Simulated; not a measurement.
Band structure of NbAu₂ (P1, 3 atoms in the cell).

```
NbAu2
1.0
    4.67647     0.00000     0.00000
   -2.33824     4.04994     0.00000
    0.00000     0.00000     2.74310
Nb Au
1 2
Direct
  0.00929   0.01657   0.99113
  0.66379   0.32103   0.49230
  0.32692   0.66241   0.51656
```

Method: PBEsol, PAW files made with PBE (plane waves).

Settings: kpoints.mp_grid.grid = 5 5 7; hamiltonian.xc = pbesol; hamiltonian.pseudopotentials = {kind: paw} (the program's default PAW files); scf.occupations.method = fermi_dirac; scf.occupations.width = 0.136 eV; kpoints.band_path.npoints = 8.

The starting cell comes from a database of computed structures (which also holds hypothetical and non-ambient phases and stackings), without a prior relaxation at this level. Its atoms were displaced at random from the sites of space group no. 191. Spin-orbit coupling is off. Spin polarisation is off.

Levels in eV from the Fermi level, bands 23 to 30:
```tsv
point	23	24	25	26	27	28	29	30
Γ	-3.26	-2.51	-2.22	-2.14	2.54	2.63	2.66	5.59
M	-3.09	-2.85	-2.36	-0.78	0.45	0.62	2.34	2.71
K	-3.68	-3.00	-2.95	-2.07	0.42	0.49	2.54	2.56
A	-1.87	-0.05	-0.02	0.36	1.50	1.56	5.51	5.76
L	-2.40	-1.08	-0.92	0.39	0.87	1.21	2.42	4.17
H	-1.08	-1.05	-0.88	-0.85	1.32	2.70	3.55	3.67
```

Bands cross the Fermi level along this path, so the cell is metallic at this level.

Keys are those of the program.
